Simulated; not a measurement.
An input (plane-wave PAW DFT at the HSE06 level (420 eV), no spin-orbit coupling):

Input:
```yaml
crystal:
  lattice:
    - [3.7423978232, 0, 0]
    - [-1.8711989116, 3.241011586, 0]
    - [0, 0, 12.8475128146]
  atoms:
    - { symbol: Se, position: [0, 0, 0.1335354223] }
    - { symbol: Zr, position: [0.6666666667, 0.3333333333, 0.2574720173] }
    - { symbol: Se, position: [0.3333333333, 0.6666666667, 0.3817544133] }
    - { symbol: Se, position: [0.6666666667, 0.3333333333, 0.6182455867] }
    - { symbol: Zr, position: [0.3333333333, 0.6666666667, 0.7425279827] }
    - { symbol: Se, position: [0, 0, 0.8664645777] }
basis: { ecutwfc: 420, ecutrho_ratio: 4, xc_grid: 2, fft_grid_basis: typed }
kpoints: { mp_grid: { grid: [6, 6, 2] } }
hamiltonian:
  xc: hse06
  dispersion: none
  pseudopotentials: { kind: paw }
scf: { occupations: { method: fermi_dirac, width: 0.01 } }
output: { eigenvalues: true, eigenstates: { kpoints: [[0, 0, 0.5], [0.5, 0, 0], [0, 0, 0], [0.5, 0, 0.5]] } }
```

**Question.** Which symmetry and how many k-points will the program report, and about how many plane waves at Γ?

**Answer.** Space group P-3m1 (ITA 164) with 12 operations, k-points 14 of 72, and 3067 plane waves at Γ.

Single points use the geometry relaxed with PBE-D3(BJ). HSE06 was sampled on its mesh, a few special points and the semilocal edge points, so its gap is an upper bound. Stability against distortions was not tested. The cell was made from ZrSe2 in the CdI2 type structure (space group P-3m1, No. 164; layered, stacked along the Cartesian z axis) by this change: the layers are restacked (two layers a cell, second shifted by a/√3 one way, start P-3m1; a/√3 is a third of the long diagonal of a hexagonal layer's cell, and shifts in brackets are in units of the in-plane vectors) and relaxed.
